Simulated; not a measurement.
Amorphous Ge₂₂O₄₀

It comes from a melt-quench run on a machine-learned potential (CHGNet), relaxed afterwards by DFT. O atoms were pushed apart under 1.9 Å during the dynamics, to hinder bonds among them. The hot cell started wider than the set density and was brought back towards it in steps. It is the lowest in DFT energy of 2 quenches. It is a model cell: composition and starting density were chosen by hand, and all elements were melted together. No dispersion term was used. It was annealed in between by ab initio MD, 81 steps of 2.0 fs from 1265 K.

Methods: PBE, scalar-relativistic without spin-orbit coupling; r2SCAN, scalar-relativistic without spin-orbit coupling. Geometry, pressure, stress and energy are those of the PBE run. Its sampling: a 2×2×2 Γ-centred mesh; Fermi-Dirac width 0.02 eV; no spin polarisation. Other functionals are single points at the zone centre (r2SCAN at 500 eV), free to take moments where seeds were set. The usual formal charges leave 8 electrons over, so the level spacing at the Fermi energy parts defect or band states and needn't be the band gap. At PBE the levels at the filled edge of the gap are localised (band-tail or defect states).

```yaml
number_of_atoms_in_the_cell: 62
Density (volume relaxed, without dispersion): 3.60 g/cm^3
volume_per_atom: 16.66 Å^3
Pressure on a 2×2×2 Γ-centred mesh: -0.2 kbar
Largest force and stress component on that mesh (the relaxation ran on the zone centre alone): 0.05 eV/Å and 0.0 GPa
Energy relative to quartz-type GeO2 + germanium (lowest mix at this level among the phases computed, not always the ambient ones): 0.065 eV/atom
Level spacing at the Fermi energy on a 2×2×2 Γ-centred mesh (PBE): 1.85 eV
Level spacing at the Fermi energy at the zone centre (PBE): 1.88 eV
Level spacing at the Fermi energy at the zone centre (r2SCAN): 2.34 eV
```

Bonds are counted up to Ge-Ge 2.81 Å, Ge-O 2.48 Å, O-O 1.58 Å. Two cations that share two anions don't count as bonded, nor two that share one unless they lie closer than Ge-Ge 2.57 Å.

```yaml
Mean coordination of Ge by anions: 3.86 (3 with 3, 19 with 4)
Mean coordination of O: 2.12 (35 with 2, 5 with 3)
Mean Ge-O bond: 1.817 Å (spread 0.117 Å, 85 counted)
Bond angle at Ge: mean 107.3°, spread 9.8°
```

Its density started from a set value of 3.78 g/cm³. The quench (nominally 420 K/ps over its main leg) was far faster than any real one, so the model tends to hold more defects than a real film. Values belong to this one cell and scatter from quench to quench. Volume and shape were free in the relaxation.
